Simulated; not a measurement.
Given:

```xyz
8
Lattice="5.2773 0.0000 0.0000 0.0000 5.2773 0.0000 0.0000 0.0000 3.9057" Properties=species:S:1:pos:R:3 pbc="T T T"
W      2.6387     0.0000     3.6437
W      0.0000     2.6387     0.2619
O      2.6387     0.0000     1.8903
O      0.0000     2.6387     2.0154
O      1.3193     1.3193     0.0000
O      1.3193     3.9580     0.0000
O      3.9580     3.9580     0.0000
O      3.9580     1.3193     0.0000
```

No spin polarisation.

Calculations: unnamed code, PBEsol, PAW, cutoff 420 eV, scalar-relativistic without spin-orbit coupling. k-mesh 6×6×8 (Γ-centred); smearing 0.05 eV (Fermi–Dirac).

**Question.** Predict the smallest direct gap and band gap.

**Answer.** 
- Smallest direct gap = 0.59 eV
- Band gap = 0.58 eV

Spin-orbit coupling, missing from the scalar runs, can matter with W. The cells carry an imposed strain or load. Stability against distortions was not tested. The cell was made from WO$_{3}$ (space group P4/nmm, No. 129) by this change: isotropic strain −0.70 %.
